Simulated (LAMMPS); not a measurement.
Consider Ni (fcc), a cell 117 Å long along the (110) normal (6440 atoms) with 55 % of it melted and the whole then held at 1560 K and zero normal pressure in molecular dynamics.

Computed with classical MD, pair style eam, the elements' _smf7.eam files (smf7) (LAMMPS).

```tsv
t (ps)	crystalline share
0.000	0.453
3.000	0.489
6.000	0.519
9.000	0.556
12.00	0.595
15.00	0.632
18.00	0.689
21.00	0.706
24.00	0.764
27.00	0.811
30.00	0.848
33.00	0.891
```

### Question
What do the data give for the interface speed (growth positive), the direction?

### Answer
The speed of each of the two interfaces is the slope of the share times half the cell length. interface speed (growth positive): 78 ± 4 m/s; direction: the crystal grows.
